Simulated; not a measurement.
Structure of amorphous Ge₄₅S₄₅ (periodic cell): The frame is taken from the quench, at a set temperature of 300 K (mean kinetic temperature of the stretch 312 K), run with the CHGNet potential and a short-range wall. The volume is set by the preparation, not predicted. It is a model cell: composition and starting density were chosen by hand, and all elements were melted together. Levels lie close to the Fermi energy in this frame, and no moments were tried. The stretch lasted under a few ps.

```yaml
crystal:
  lattice:
    - [13.34856, 0.00000, 0.00000]
    - [0.00000, 13.34856, 0.00000]
    - [0.00000, 0.00000, 13.34856]
  atoms:
    - { symbol: Ge, position: [0.97836, 0.75062, 0.61342] }
    - { symbol: Ge, position: [0.18992, 0.86447, 0.09497] }
    - { symbol: Ge, position: [0.89145, 0.97648, 0.01159] }
    - { symbol: Ge, position: [0.36916, 0.91187, 0.88419] }
    - { symbol: Ge, position: [0.01666, 0.35955, 0.42266] }
    - { symbol: Ge, position: [0.57773, 0.92405, 0.07724] }
    - { symbol: Ge, position: [0.74715, 0.17013, 0.23286] }
    - { symbol: Ge, position: [0.59196, 0.65595, 0.19324] }
    - { symbol: Ge, position: [0.70062, 0.15757, 0.64197] }
    - { symbol: Ge, position: [0.78405, 0.48089, 0.31265] }
    - { symbol: Ge, position: [0.91449, 0.66712, 0.18138] }
    - { symbol: Ge, position: [0.24734, 0.46387, 0.33829] }
    - { symbol: Ge, position: [0.09695, 0.80151, 0.76185] }
    - { symbol: Ge, position: [0.81964, 0.94944, 0.21935] }
    - { symbol: Ge, position: [0.22444, 0.58252, 0.56958] }
    - { symbol: Ge, position: [0.90513, 0.11179, 0.38331] }
    - { symbol: Ge, position: [0.54944, 0.75921, 0.79198] }
    - { symbol: Ge, position: [0.44121, 0.26203, 0.56585] }
    - { symbol: Ge, position: [0.24105, 0.13076, 0.66177] }
    - { symbol: Ge, position: [0.88621, 0.79928, 0.46467] }
    - { symbol: Ge, position: [0.18605, 0.06441, 0.84787] }
    - { symbol: Ge, position: [0.72307, 0.73855, 0.60517] }
    - { symbol: Ge, position: [0.35008, 0.63173, 0.19493] }
    - { symbol: Ge, position: [0.09280, 0.52746, 0.78221] }
    - { symbol: Ge, position: [0.12155, 0.11020, 0.15947] }
    - { symbol: Ge, position: [0.42151, 0.70912, 0.55828] }
    - { symbol: Ge, position: [0.54695, 0.02099, 0.44402] }
    - { symbol: Ge, position: [0.23447, 0.02825, 0.35429] }
    - { symbol: Ge, position: [0.71623, 0.16910, 0.03136] }
    - { symbol: Ge, position: [0.20189, 0.42130, 0.09645] }
    - { symbol: Ge, position: [0.38334, 0.54204, 0.92683] }
    - { symbol: Ge, position: [0.96173, 0.25247, 0.88585] }
    - { symbol: Ge, position: [0.70619, 0.81987, 0.19009] }
    - { symbol: Ge, position: [0.55923, 0.44422, 0.13994] }
    - { symbol: Ge, position: [0.85996, 0.94597, 0.66251] }
    - { symbol: Ge, position: [0.77156, 0.34405, 0.54977] }
    - { symbol: Ge, position: [0.62069, 0.05864, 0.84189] }
    - { symbol: Ge, position: [0.98328, 0.34200, 0.69514] }
    - { symbol: Ge, position: [0.70440, 0.30561, 0.86043] }
    - { symbol: Ge, position: [0.98886, 0.89040, 0.28993] }
    - { symbol: Ge, position: [0.38702, 0.86464, 0.36266] }
    - { symbol: Ge, position: [0.88068, 0.72473, 0.86405] }
    - { symbol: Ge, position: [0.44461, 0.39713, 0.74451] }
    - { symbol: Ge, position: [0.24369, 0.26179, 0.94633] }
    - { symbol: Ge, position: [0.41198, 0.22603, 0.28656] }
    - { symbol: S, position: [0.06278, 0.66262, 0.88888] }
    - { symbol: S, position: [0.15784, 0.35182, 0.24111] }
    - { symbol: S, position: [0.67405, 0.55051, 0.08152] }
    - { symbol: S, position: [0.69903, 0.82578, 0.00972] }
    - { symbol: S, position: [0.78678, 0.14143, 0.79766] }
    - { symbol: S, position: [0.19601, 0.41320, 0.50340] }
    - { symbol: S, position: [0.91565, 0.19865, 0.23079] }
    - { symbol: S, position: [0.54258, 0.18957, 0.41983] }
    - { symbol: S, position: [0.27688, 0.77024, 0.28645] }
    - { symbol: S, position: [0.92494, 0.49827, 0.20144] }
    - { symbol: S, position: [0.09518, 0.06060, 0.69631] }
    - { symbol: S, position: [0.99956, 0.98500, 0.45040] }
    - { symbol: S, position: [0.84760, 0.65560, 0.71077] }
    - { symbol: S, position: [0.29588, 0.94610, 0.48549] }
    - { symbol: S, position: [0.57747, 0.21764, 0.93790] }
    - { symbol: S, position: [0.94913, 0.89745, 0.81412] }
    - { symbol: S, position: [0.82579, 0.30851, 0.99952] }
    - { symbol: S, position: [0.10571, 0.39181, 0.95891] }
    - { symbol: S, position: [0.28673, 0.18184, 0.38859] }
    - { symbol: S, position: [0.39813, 0.83036, 0.72671] }
    - { symbol: S, position: [0.53257, 0.51764, 0.85212] }
    - { symbol: S, position: [0.18587, 0.88421, 0.89680] }
    - { symbol: S, position: [0.00328, 0.84368, 0.08787] }
    - { symbol: S, position: [0.00157, 0.72491, 0.34906] }
    - { symbol: S, position: [0.36873, 0.38355, 0.01988] }
    - { symbol: S, position: [0.76147, 0.01070, 0.37490] }
    - { symbol: S, position: [0.56902, 0.65090, 0.66583] }
    - { symbol: S, position: [0.70760, 0.88367, 0.70793] }
    - { symbol: S, position: [0.69521, 0.62137, 0.33778] }
    - { symbol: S, position: [0.86634, 0.46725, 0.46303] }
    - { symbol: S, position: [0.41210, 0.40010, 0.31916] }
    - { symbol: S, position: [0.44333, 0.81999, 0.00465] }
    - { symbol: S, position: [0.03119, 0.10464, 0.97870] }
    - { symbol: S, position: [0.54220, 0.10372, 0.67784] }
    - { symbol: S, position: [0.25925, 0.54374, 0.75272] }
    - { symbol: S, position: [0.80652, 0.40788, 0.71313] }
    - { symbol: S, position: [0.48994, 0.98530, 0.28076] }
    - { symbol: S, position: [0.04459, 0.57847, 0.59365] }
    - { symbol: S, position: [0.26104, 0.27753, 0.75302] }
    - { symbol: S, position: [0.26175, 0.02869, 0.12808] }
    - { symbol: S, position: [0.19355, 0.59564, 0.12093] }
    - { symbol: S, position: [0.94304, 0.25437, 0.54246] }
    - { symbol: S, position: [0.53503, 0.40923, 0.58382] }
    - { symbol: S, position: [0.51650, 0.76774, 0.41590] }
    - { symbol: S, position: [0.70141, 0.35020, 0.24544] }
```

The numbers are results of PBE, scalar-relativistic without spin-orbit coupling (plane waves to 420 eV, PAW), not measurements. Sampling: one k-point at (1/4, 1/4, 1/4); Fermi-Dirac width 0.05 eV; no spin polarisation. One k-point is coarse where levels lie close to the Fermi energy, as here: forces can move by some tenths of an eV/Å on a denser mesh.

Question: What static pressure (without the ions' kinetic part) does the frame have on this sampling and cutoff?

Answer: 0.50 GPa

Question: Give the DFT forces beside those of the CHGNet potential, and the mean absolute difference of the components.

Answer: 
```tsv
atom	Fx	Fy	Fz	Fx CHGNet	Fy CHGNet	Fz CHGNet
Ge1	0.04	-1.60	0.71	0.41	-0.64	0.40
Ge2	0.05	-0.19	-0.51	-0.15	-0.16	0.09
Ge3	0.28	-0.50	-0.10	0.35	-0.14	-0.12
Ge4	-0.07	1.05	-0.51	0.06	0.25	-0.30
Ge5	0.05	0.48	-0.36	0.13	0.29	-0.33
Ge6	-0.53	0.73	-0.62	-0.63	0.14	-0.17
Ge7	-0.62	0.28	-0.09	-0.26	-0.22	-0.09
Ge8	0.07	0.30	0.41	0.20	-0.25	0.20
Ge9	0.16	-0.32	-0.84	0.14	-0.02	-0.08
Ge10	0.83	0.63	-0.89	0.52	0.40	-0.54
Ge11	-0.44	0.15	0.41	-0.09	-0.04	0.06
Ge12	1.14	0.78	0.11	0.35	-0.14	0.26
Ge13	0.20	-0.15	0.51	-0.21	-0.32	-0.19
Ge14	0.71	0.68	0.23	0.59	0.61	0.23
Ge15	-0.45	-0.54	0.12	-0.39	-0.23	0.14
Ge16	-0.01	0.53	1.42	-0.16	-0.13	0.17
Ge17	-0.41	0.78	0.93	-0.50	0.49	0.41
Ge18	0.49	-0.25	-0.59	0.40	0.14	-0.14
Ge19	1.39	0.57	-1.05	0.50	0.28	-0.34
Ge20	-0.63	0.54	-1.07	0.15	0.48	-0.30
Ge21	-0.37	-0.30	1.00	-0.41	-0.08	0.38
Ge22	-0.48	-0.21	-0.02	-0.01	0.15	-0.18
Ge23	-0.41	-0.24	0.43	-0.12	0.09	0.05
Ge24	-0.85	-0.83	-0.28	-0.14	-0.08	-0.15
Ge25	-0.50	0.23	0.08	-1.04	0.53	0.12
Ge26	0.94	0.14	0.43	0.31	-0.22	-0.49
Ge27	0.22	-0.44	0.16	0.09	-0.31	-0.17
Ge28	-1.42	0.20	-1.05	-0.35	-0.13	-0.51
Ge29	0.80	-1.05	0.32	0.29	-0.22	0.36
Ge30	0.40	1.40	0.15	0.18	0.74	-0.11
Ge31	-0.40	0.74	0.18	-0.13	0.16	0.12
Ge32	0.03	-0.06	0.91	-0.03	-0.13	0.16
Ge33	-0.92	-1.58	-0.83	-0.52	-0.87	-0.38
Ge34	0.09	-0.54	0.34	-0.12	-0.37	0.32
Ge35	0.35	0.34	0.04	0.29	0.01	-0.13
Ge36	-0.29	-0.36	0.46	-0.17	0.00	0.25
Ge37	-0.26	-0.07	-0.02	0.15	0.11	-0.30
Ge38	-0.80	0.71	0.31	-0.30	0.17	0.04
Ge39	0.75	1.06	-1.04	0.47	0.29	-0.16
Ge40	0.50	0.39	-0.30	0.13	0.09	0.13
Ge41	1.37	0.29	0.12	0.77	0.20	0.00
Ge42	0.10	0.54	1.12	0.22	0.21	0.53
Ge43	0.67	0.35	-0.16	0.54	0.38	-0.31
Ge44	-0.10	0.04	-1.27	-0.15	0.11	-0.33
Ge45	0.94	0.09	-0.78	0.28	0.34	-0.23
S46	-0.37	0.76	-0.73	-0.28	0.17	-0.38
S47	-0.27	-0.72	-0.69	-0.10	-0.10	-0.20
S48	0.39	0.40	-0.40	0.16	0.31	-0.22
S49	0.99	-0.14	0.09	0.36	0.01	0.15
S50	-0.30	-0.06	0.30	-0.21	-0.13	-0.05
S51	-0.19	-0.30	-0.05	0.24	0.04	-0.10
S52	0.01	-0.11	-0.17	0.44	-0.16	0.07
S53	-0.02	0.94	0.34	0.04	0.58	0.15
S54	-0.53	-0.31	-0.60	-0.20	-0.03	-0.24
S55	-0.51	-0.15	0.64	-0.61	-0.08	0.49
S56	-0.93	-0.50	0.56	-0.12	0.09	0.26
S57	0.50	-0.81	-0.02	-0.10	-0.53	-0.22
S58	0.31	0.10	-1.20	-0.01	0.00	-0.41
S59	1.26	-1.18	0.76	0.30	-0.48	0.17
S60	-1.20	-0.67	0.74	-0.67	-0.10	0.19
S61	-0.31	-0.55	0.37	-0.34	-0.07	0.23
S62	0.02	0.02	-0.46	-0.08	0.04	-0.19
S63	0.05	-0.51	-0.12	0.35	-0.24	0.31
S64	-0.89	0.58	0.97	-0.33	0.36	0.44
S65	0.36	-0.26	0.10	0.29	0.15	0.65
S66	-0.21	-0.49	-0.14	-0.14	-0.55	-0.07
S67	0.53	0.45	0.65	0.43	0.37	0.28
S68	0.01	0.72	-0.17	-0.01	0.23	-0.04
S69	-0.15	-0.11	-0.38	-0.03	-0.07	-0.08
S70	-1.03	-0.19	0.13	-0.39	-0.04	0.10
S71	-0.50	0.29	-0.24	-0.28	0.32	0.07
S72	0.21	-0.32	-1.91	0.13	-0.25	-0.84
S73	-0.51	-0.03	0.07	-0.29	-0.07	0.03
S74	0.41	-0.47	0.34	0.22	-0.43	-0.17
S75	0.21	0.65	-0.55	-0.10	0.35	-0.36
S76	-0.24	0.20	0.29	-0.06	0.12	-0.21
S77	0.01	-0.67	0.64	0.06	-0.11	0.23
S78	0.18	0.07	-0.11	0.09	-0.09	0.10
S79	0.31	0.53	0.57	-0.14	0.05	0.36
S80	0.92	0.25	-0.37	0.08	0.07	-0.35
S81	1.31	-0.44	-0.46	0.35	-0.18	-0.24
S82	-1.19	-0.60	0.24	-0.38	-0.48	0.06
S83	0.40	0.93	0.45	0.31	0.55	0.26
S84	-0.48	-0.28	1.09	-0.15	-0.14	0.23
S85	0.38	-0.28	-0.75	0.62	-0.43	-0.30
S86	0.08	-0.44	-0.36	0.19	-0.57	-0.09
S87	-0.08	-0.68	0.34	0.12	-0.47	0.35
S88	-0.39	-0.40	0.66	-0.48	-0.47	0.53
S89	-0.60	-0.04	0.78	-0.60	0.03	0.51
S90	-0.55	0.04	0.21	-0.34	0.49	0.19
```
(forces in eV/Å)
Mean absolute difference 0.321 eV/Å against an r.m.s. DFT component of 0.60 eV/Å.
